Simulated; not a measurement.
All values below come from PBE (plane waves to 420 eV, PAW).

Planar average of the electrostatic potential across the slab, in eV from the Fermi level, for a constructed model of the (0001) surface of hcp Ru, a layer of Mg in place of the second plane (bottom of the slab: a bare face, its two planes held):

(z (Å), V (eV)): (3.94, 5.05); (4.22, 5.05); (4.50, 5.05); (4.78, 5.04); (5.06, 5.03); (5.34, 5.01); (5.62, 4.96); (5.91, 4.85); (6.19, 4.64); (6.47, 4.20); (6.75, 3.32); (7.03, 1.50); (7.31, -2.62); (7.59, -12.11); (7.88, -22.97); (8.16, -27.93); (8.44, -23.49); (8.72, -12.89); (9.00, -3.75); (9.28, -1.70); (9.56, -6.25); (9.84, -16.91); (10.12, -26.23); (10.41, -27.74); (10.69, -20.40); (10.97, -9.31); (11.25, -2.58); (11.53, -2.94); (11.81, -10.46); (12.09, -21.53); (12.38, -28.06); (12.66, -25.46); (12.94, -15.59); (13.22, -5.47); (13.50, -2.05); (13.78, -5.64); (14.06, -15.87); (14.34, -25.49); (14.62, -27.58); (14.91, -20.65); (15.19, -9.45); (15.47, -1.73); (15.75, 0.09); (16.03, -1.20); (16.31, -5.46); (16.59, -12.67); (16.88, -16.80); (17.16, -13.42); (17.44, -6.08); (17.72, -1.39); (18.00, -0.17); (18.28, -2.75); (18.56, -11.79); (18.84, -22.64); (19.12, -27.64); (19.41, -23.39); (19.69, -12.70); (19.97, -2.78); (20.25, 1.69); (20.53, 3.60); (20.81, 4.51); (21.09, 4.94); (21.38, 5.15); (21.66, 5.25); (21.94, 5.30); (22.22, 5.32); (22.50, 5.33); (22.78, 5.34); (23.06, 5.34); (23.34, 5.34); (23.62, 5.34)

Model: 6-atom slab, 10.7 Å thick at the start with caps and adatoms (thin: gaps and levels are the slab's own), 16x16x1 mesh, Fermi-Dirac 0.1 eV, dipole correction, 2 atoms held, the rest relaxed; symmetry of the start imposed; no spin, no spin-orbit, no U. In PBE it lies 0.10 eV a 1x1 cell over the lowest computed structure of the same composition (a layer of Mg in place of the third plane).

The vacuum level lies 5.34 eV above the Fermi level over the top face and 5.06 eV above it under the bottom face.
